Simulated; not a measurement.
Given:

```
BaS
1.0
   -0.00229     3.55566     3.52363
    3.49970     0.00440     3.51695
    3.49179     3.54105     0.01232
S Ba
1 1
Direct
  0.74921   0.75011   0.75116
  0.00079   0.99989   0.99884
```

No spin polarisation.

Calculations: plane-wave PAW DFT at the r2SCAN level (unnamed code 500 eV), no spin-orbit coupling. Γ-centred 8×8×8 mesh, Fermi–Dirac width 0.05 eV.

Q: Predict the electron mass and gap character.

A: 
```json
{
  "electron_mass": "0.39 mₑ (at Γ)",
  "gap_character": "indirect, k = (-1/2, 1/4, -1/4) in the run's primitive reciprocal basis → Γ"
}
```

The cells carry an imposed strain or load. Masses are band curvatures over ±0.01 Å⁻¹ around the edge. Stability against distortions was not tested. The cell was made from BaS in the zinc blende structure (space group F-43m, No. 216; a hypothetical phase, not in the database extracts checked) by this change: strain tensor (xx, yy, zz, yz, xz, xy) = (−0.63, +0.77, −0.14, +0.27, +0.08, −0.15) %.
